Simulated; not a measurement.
**A computed series for PtS2: response to strain**

Base system: PtS$_{2}$ in the CdI2 type structure (space group P-3m1, No. 164; a = 3.560 Å, c = 4.382 Å; layered; relaxed with 0.1 eV smearing). Axes: x lies along a and z along c of the hexagonal cell.

Strains are applied to the cell and any free atomic positions relax.

Level of theory: PBEsol-D3(BJ)/PAW, without spin-orbit coupling. This level pulls the layers much too close together: c comes out far shorter than in real PtS$_{2}$, and the base has no band gap, whereas the real crystal is a semiconductor. The response to strain along z below is that of this collapsed state, not of weakly bound layers.

Notes on the quantities. energy relative to the base: free energy F; pressure: mean of the normal stresses, compression positive.

```json
[
 {"change": "base", "energy relative to the base": "0 meV/atom", "shortest interatomic distance": "2.374 Å", "pressure": "0.0 GPa"},
 {"change": "uniaxial strain ε_zz = −3.00 %", "energy relative to the base": "+4.4 meV/atom", "shortest interatomic distance": "2.368 Å", "pressure": "2.2 GPa"},
 {"change": "uniaxial strain ε_zz = −2.50 %", "energy relative to the base": "+3.0 meV/atom", "shortest interatomic distance": "2.369 Å", "pressure": "1.8 GPa"},
 {"change": "uniaxial strain ε_zz = −1.50 %", "energy relative to the base": "+1.0 meV/atom", "shortest interatomic distance": "2.372 Å", "pressure": "1.0 GPa"},
 {"change": "uniaxial strain ε_zz = −1.00 %", "energy relative to the base": "+0.4 meV/atom", "shortest interatomic distance": "2.373 Å", "pressure": "0.6 GPa"},
 {"change": "uniaxial strain ε_zz = +0.50 %", "energy relative to the base": "+0.1 meV/atom", "shortest interatomic distance": "2.375 Å", "pressure": "-0.3 GPa"},
 {"change": "uniaxial strain ε_zz = +1.00 %", "energy relative to the base": "+0.4 meV/atom", "shortest interatomic distance": "2.376 Å", "pressure": "-0.6 GPa"},
 {"change": "uniaxial strain ε_zz = +2.00 %", "energy relative to the base": "+1.5 meV/atom", "shortest interatomic distance": "2.377 Å", "pressure": "-1.1 GPa"},
 {"change": "uniaxial strain ε_zz = +2.50 %", "energy relative to the base": "+2.3 meV/atom", "shortest interatomic distance": "2.378 Å", "pressure": "-1.3 GPa"},
 {"change": "uniaxial strain ε_zz = +3.00 %", "energy relative to the base": "+3.3 meV/atom", "shortest interatomic distance": "2.378 Å", "pressure": "-1.5 GPa"}
]
```

No phonon test of stability was made. All final runs are without spin polarisation.
